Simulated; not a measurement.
# CH3 on the 1x1 (110) surface of 3C silicon carbide (cut with top plane C + Si), one in a 2x2 cell, started at the site 'over Si at depth 1.5 Å'

Host crystal: 3C silicon carbide, with a band gap (PBE, scalar-relativistic without spin-orbit coupling).

Level of theory: r2SCAN, at the PBE geometry and the start's symmetry (plane waves to 500 eV, PAW).

Slab: 52 atoms, 7.7 Å thick at the start under the adsorbate (thin: gaps and levels are the slab's own); k 3x3x1, smearing 0.01 eV, dipole-corrected; single point; no symmetry held, on the structure that PBE left; spin-polarised, ending with about 0.1 μB a cell, a value that depends on the mesh; orders that need a larger cell were not tried, no spin-orbit, no U, no dispersion correction. The slab shows no gap over 0.04 eV on its mesh. The program's check for a lower electronic state was not made. At the end it is bonded to C. In PBE it is, or lies within 0.03 eV of, the lowest of the starts that converged; the order may differ at this level.

```
Property                                                                                                                 Result
--------------------------------------------------------------------------------------  ---------------------------------------
adsorption energy against CH4(g) − ½ H2(g) at the same level                                                         -23 kJ/mol
work function of the top face                                                                                           3.59 eV
change of the step from the bottom to the top vacuum level, against the clean slab                                     -1.25 eV
height of the binding atom over the mean of the host atoms within 0.3 Å of the top one                                  1.330 Å
nearest host atoms of the binding atom                                                  C at 1.54 Å, Si at 2.87 Å, Si at 2.87 Å
cost                                                                                                    roughly 10 core-minutes
```

A negative adsorption energy means that the adsorbate is more stable on the surface than in its reference.
